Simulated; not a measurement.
Consider Ba in the bcc (W type) structure (space group Im-3m, No. 229; a = 5.0200 Å).

(Cell as relaxed with PBE.)

Levels (PAW): PBE (420 eV, no spin-orbit coupling); r2SCAN (500 eV, spin-orbit coupling left out).

Each level relaxes its own structure.

```
base                      PBE    r2SCAN
-------------------  --------  --------
volume per atom      63.25 Å³  65.11 Å³
lattice parameter a   5.020 Å   5.069 Å
band gap                 zero      zero
```

Perturbation: a fraction x = 0.5 of the Ba sites is given to Ca, ordered in a cell of 4 atoms (starting symmetry P2_1/m) and fully relaxed.

| quantity | PBE | r2SCAN |
|---|---|---|
| shortest interatomic distance | 4.132 Å | … |
| deviation of the volume from the linear (Vegard-type) interpolation | -0.3 % | … |
| mixing energy (to 0.01 eV only: unlike meshes or grids) | +0.02 eV/atom | … |

Task: Predict the r2SCAN column.

Result: 
- shortest interatomic distance, r2SCAN: 4.172 Å
- deviation of the volume from the linear (Vegard-type) interpolation, r2SCAN: -0.5 %
- mixing energy (to 0.01 eV only: unlike meshes or grids), r2SCAN: +0.02 eV/atom

PBE's shortest interatomic distance lies 0.040 Å below r2SCAN's (1.0 %); PBE's deviation of the volume from the linear lies 0.2 % above r2SCAN's; the two agree on the mixing energy. Neither level is exact; r2SCAN is the comparison here, not a measurement.

Each cell is one ordered arrangement of few atoms, which overstates ordering effects compared with a random alloy. Whether these cells are dynamically stable was not tested. This is not the structure that Ca has at room temperature and ambient pressure.
